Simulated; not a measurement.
Ta vacancy + W on the Ta site (V_Ta+W_Ta) in epsilon TaN

All values below come from PBE, PAW (plane waves to 420 eV). Details: 72-site cell; 4×4×4 Γ-centred k-points; start: the Ta(1) site; Ta(1) 2.92 Å away, along c; no spin–orbit coupling; not converged in cell size; the relaxation kept the symmetry of the starting site; relaxed from one start, so a lower configuration may exist; flagged in the runs: a host that isn't quite at rest in this cell.

Neighbours after relaxation, in Å: of the emptied site: N 2.08, N 2.08, N 2.08; of the W atom: N 2.02, N 2.02, N 2.02, Ta 2.70, N 3.18, N 3.18, N 3.18.

The name describes the start; the neighbours show where the atoms ended.

```json
[
 {"charge": "0", "moment (μB)": "not spin-polarised", "point group": "C3v", "largest move off a lattice site (Å)": "0.12"}
]
```

Point groups are those of the whole cell at tolerances of 0.03 and 0.1 Å ("near" where only the looser one holds); none is given for unsettled states.

Flagged in the runs: a host that isn't quite at rest in this cell.

All states together cost around 70 core-minutes (rough).
